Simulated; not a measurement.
```yaml
crystal:
  lattice:
    - [0.00146, 5.53402, 5.53360]
    - [5.53445, 0.00061, 5.53445]
    - [5.53360, 5.53402, 0.00146]
  atoms:
    - { symbol: Si, position: [0.99838, 0.99868, 0.99838] }
    - { symbol: Si, position: [0.99696, 0.00314, 0.50319] }
    - { symbol: Si, position: [0.00157, 0.50154, 0.00157] }
    - { symbol: Si, position: [0.99830, 0.49837, 0.49866] }
    - { symbol: Si, position: [0.50319, 0.00314, 0.99696] }
    - { symbol: Si, position: [0.50004, 0.99982, 0.50004] }
    - { symbol: Si, position: [0.49866, 0.49837, 0.99830] }
    - { symbol: Ge, position: [0.50329, 0.49684, 0.50329] }
    - { symbol: Ge, position: [0.12495, 0.12506, 0.12495] }
    - { symbol: Si, position: [0.12469, 0.12493, 0.62524] }
    - { symbol: Si, position: [0.12482, 0.62515, 0.12482] }
    - { symbol: Ge, position: [0.12018, 0.62662, 0.62657] }
    - { symbol: Si, position: [0.62524, 0.12493, 0.12469] }
    - { symbol: Si, position: [0.62657, 0.12028, 0.62657] }
    - { symbol: Ge, position: [0.62657, 0.62662, 0.12018] }
    - { symbol: Si, position: [0.62658, 0.62651, 0.62658] }
```

The mixing enthalpy is taken against the end members in the diamond type, relaxed in the same cell and mesh.

Computed with PBE (plane waves to 420 eV, PAW). No spin–orbit coupling; PBE gaps are too small against experiment. Its k-point mesh 4×4×4, Fermi–Dirac width 0.01 eV.

Question: Give the composition and order of this alloy cell, and its volume, bond lengths, mixing enthalpy and gap.

Answer: A 16-atom cell of (Si,Ge) started in the diamond structure, site fractions Si 0.750, Ge 0.250, short-range order 0.00 in the first shell of the mixed sites (0 is random, a negative value favours unlike neighbours), space group Cm at the end.
```
Item                                                                                              Result
----------------------------------------------------------  --------------------------------------------
volume per atom                                                                                 21.18 Å³
Si–Si bonds                                                 2.382 Å on average, from 2.365 to 2.398 (18)
Ge–Si bonds                                                 2.409 Å on average, from 2.396 to 2.425 (12)
Ge–Ge bonds                                                  2.448 Å on average, from 2.448 to 2.448 (2)
mixing enthalpy per site of the mixed sublattice                                                  14 meV
departure of the mean lattice parameter from Vegard's line                                        -0.2 %
PBE gap over the mesh and listed points off it                                                   0.51 eV
```
